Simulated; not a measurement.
## Generalised stacking-fault line: NiAl (B2 (CsCl type)), {100} plane, cut in the gap of 1.45 Å between Al and Ni layers, slip along <100>

These are PBE (plane waves to 420 eV, PAW) values and carry that method's errors.

One fault in a tilted periodic cell of 10 layers (14.467 Å high, held); atoms relax along the normal alone, which with the held height raises the peaks somewhat. Slip vector 2.893 Å long. k-points: Γ-centred 14×14×3 mesh; occupations: Fermi-Dirac, 0.10 eV; spin polarisation not allowed. Spin-orbit coupling is left out.

```
fraction of slip | γ (mJ/m²)
    0.000 |  0
    0.083 | ### 170
    0.167 | ########### 548
    0.250 | ################## 936
    0.333 | ######################### 1244
    0.417 | ############################# 1447
    0.500 | ############################## 1522
    0.583 | ############################# 1448
    0.667 | ######################### 1244
    0.750 | ################## 937
    0.833 | ########### 550
    0.917 | ### 170
```

| Property | Value |
|---|---|
| highest fault energy on the line | 1520 mJ/m² at 0.50 of the slip |
| inner minima (faults that can rest on this line) | none on the points computed |
| steepest rise (ideal shear stress of rigid slip, from neighbouring points) | 16 GPa |
| pressure of the held cell at the peak | 4.41 GPa |
